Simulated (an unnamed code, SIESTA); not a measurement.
## NbAu2 (P1, 3 atoms in the cell) computed with different codes at matched settings

Self-consistent single point.

```yaml
crystal:
  lattice:
    - [4.67647, 0.00000, 0.00000]
    - [-2.33824, 4.04994, 0.00000]
    - [0.00000, 0.00000, 2.74310]
  atoms:
    - { symbol: Nb, position: [0.00929, 0.01657, 0.99113] }
    - { symbol: Au, position: [0.66379, 0.32103, 0.49230] }
    - { symbol: Au, position: [0.32692, 0.66241, 0.51656] }
```

Shared settings, as the unnamed code writes them: kpoints.mp_grid.grid = 5 5 7; magnetization.spin_orbit = true; scf.occupations.method = fermi_dirac; scf.occupations.width = 0.136 eV. Potentials and cutoffs stand in the table.

```json
[
 {"code": "unnamed code", "model": "PBEsol with spin-orbit coupling, PAW files made with PBE", "pressure (GPa)": "-6.29", "largest force (eV/Å)": "0.615", "cutoff": "default"},
 {"code": "SIESTA", "model": "GGA PBEsol with spin-orbit coupling, numerical atomic orbitals DZP, PseudoDojo PBEsol fully relativistic norm-conserving potentials (rewritten from UPF to PSML)", "pressure (GPa)": "–", "largest force (eV/Å)": "0.726", "cutoff": "grid 400 Ry"}
]
```

Size of the force on each atom (eV/Å): Sizes of forces hide their directions.

| code | Nb1 | Au2 | Au3 |
|---|---|---|---|
| unnamed code | 0.537 | 0.615 | 0.341 |
| SIESTA | 0.675 | 0.726 | 0.384 |

A dash marks a value that a program does not give, or that is left out as unsure. The unnamed code's pressure is the one at fixed plane waves, without the Pulay correction; with it, the unnamed code gives -6.08 GPa.

The spread over the programs that give each value: largest force within 0.111 eV/Å.

SIESTA uses small atom-centred bases, whose incompleteness enters pressures, forces and empty levels differently from a plane-wave cutoff.

The starting cell comes from a database of computed structures (which also holds hypothetical and non-ambient phases and stackings), without a prior relaxation at this level. Its atoms were displaced at random from the sites of space group no. 191.

Keys are those of the unnamed code.
